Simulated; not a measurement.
Band gap (eV)

Cell A: BaTiO3 (P4mm), 5 atoms in the cell; spin state with PBE: run without spin, k-point mesh 8×8×8 on the run's own vectors. Conventional cell: a = b = 3.986 Å, c = 4.200 Å, α = β = γ = 90.00°.

Cell B: Ga2O3 (C2/m), 10 atoms in the cell, k-point mesh 12×6×12 on the run's own vectors. Conventional cell: a = 12.455 Å, b = 3.083 Å, c = 5.877 Å, α = γ = 90.00°, β = 103.70°.

Plane-wave PAW calculations with the program, its default PAW set, cutoff 420 eV, 500 eV for r2SCAN. The structures are at rest with PBE; other levels are single points on them. Neutral cells; Fermi-Dirac smearing of at most 0.05 eV in the solids, energies taken to zero width. The lattices are those relaxed with PBE, so at other levels the solids can be strained, which adds to the spread. Cells are local rest points, mostly with their start's symmetry. Spin-orbit coupling is left out. A dispersion term ran beside these levels; it doesn't touch the electrons. Gaps are highest filled to lowest empty Kohn-Sham level on the run's k-point mesh, states of defects and surfaces included; edges off the mesh make the true gap smaller, and under 0.08 eV counts as none.

| cell | PBE | r2SCAN |
|---|---|---|
| A | 1.84 (indirect) | 2.20 (indirect) |
| B | 2.01 (indirect) | (withheld) |

**Question.** Fill in the missing entries.

**Answer.** 
- B, r2SCAN: 2.65 (indirect)
